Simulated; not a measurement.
Model: Si(100) surface of dimers buckled in the p(2x2) pattern, one row of 4 dimers, 5 layers, bottom layer H-capped and fixed; cell 7.7 x 15.3 Å; about 6 Å thick over its heavy atoms, 24 atoms held; the lower dihydride is canted and the layers over it are shifted sideways by a few tenths of an Å, alike in all states. Calculation: PBE-D3(BJ) (plane waves to 420 eV, PAW). k mesh 2 x 1 x 1. The slab states were run without spin polarisation. A thicker slab, a larger cell or a denser mesh can move such energies by a tenth of an eV or more. Energies are static: no zero-point or thermal part. Relaxed states are local minima reached from one prepared geometry each.

One HCl a cell is brought to Si(100) with buckled dimers. Relaxed result near the molecule:

| atom | x (Å) | y (Å) | z (Å) |
|---|---|---|---|
| Si(28) | 9.422 | 8.322 | 7.588 |
| Si(30) | 11.821 | 8.310 | 7.599 |
| Cl(a0) | 8.602 | 8.301 | 9.512 |
| H(a1) | 12.282 | 8.295 | 9.026 |

Question: What is the energy change on arrival against the free HCl and the slab before, and how much of it is dispersion?

Answer: -2.60 eV (negative: bound); the D3 term gives -0.09 eV of it. Bonds to the surface: Si(28)-Cl(a0) 2.09 Å, Si(30)-H(a1) 1.50 Å. A bond of the molecule or of the site has already stretched, broken or formed on arrival.
